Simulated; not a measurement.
Reference: SrO (Fm-3m), r2SCAN, rigid bands (plane waves, PAW, scalar-relativistic); axes and stresses refer to this cell.

```
CELL_PARAMETERS angstrom
      0.00000     2.56121     2.56121
      2.56121     0.00000     2.56121
      2.56121     2.56121     0.00000
ATOMIC_POSITIONS crystal
  Sr 0.00000 0.00000 0.00000
  O  0.50000 0.50000 0.50000
```

- electron conductivity mass: 0.51 mₑ
- hole conductivity mass: 1.39 mₑ
- band gap: 3.79 eV

Question: Change: biaxial stress in (001) of -1.8 GPa (compression positive). What happens to electron conductivity mass, hole conductivity mass, band gap?

Answer: electron conductivity mass moves little, to 0.52 mₑ; hole conductivity mass decreases to 1.25 mₑ; band gap moves little, to 3.73 eV.

Question: Change: biaxial stress in (001) of -5.4 GPa (compression positive). What happens to electron conductivity mass, hole conductivity mass, band gap?

Answer: electron conductivity mass increases to 0.53 mₑ; hole conductivity mass shrinks to 1.09 mₑ; band gap shrinks to 3.58 eV.

Question: Change: biaxial stress in (111) of -7.2 GPa (compression positive). What happens to electron conductivity mass, hole conductivity mass, band gap?

Answer: electron conductivity mass grows to 0.53 mₑ; hole conductivity mass rises to 1.56 mₑ; band gap drops to 3.67 eV.

Question: Change: biaxial stress in (111) of 1.8 GPa (compression positive). What happens to electron conductivity mass, hole conductivity mass, band gap?

Answer: electron conductivity mass moves little, to 0.51 mₑ; hole conductivity mass increases to 1.46 mₑ; band gap moves little, to 3.77 eV.

Question: Change: biaxial stress in (111) of 5.4 GPa (compression positive). What happens to electron conductivity mass, hole conductivity mass, band gap?

Answer: electron conductivity mass moves little, to 0.51 mₑ; hole conductivity mass rises to 1.48 mₑ; band gap moves little, to 3.72 eV.

Question: Change: hydrostatic pressure of 1.8 GPa (compression positive). What happens to electron conductivity mass, hole conductivity mass, band gap?

Answer: electron conductivity mass moves little, to 0.51 mₑ; hole conductivity mass moves little, to 1.36 mₑ; band gap moves little, to 3.78 eV.

Masses are for dilute carriers at 300 K, harmonic means over directions unless an axis is named. Spin-orbit coupling is left out unless a row names it. Stresses and pressures are the targets of the relaxation.  The structure type is held under load, also where the real crystal would transform.
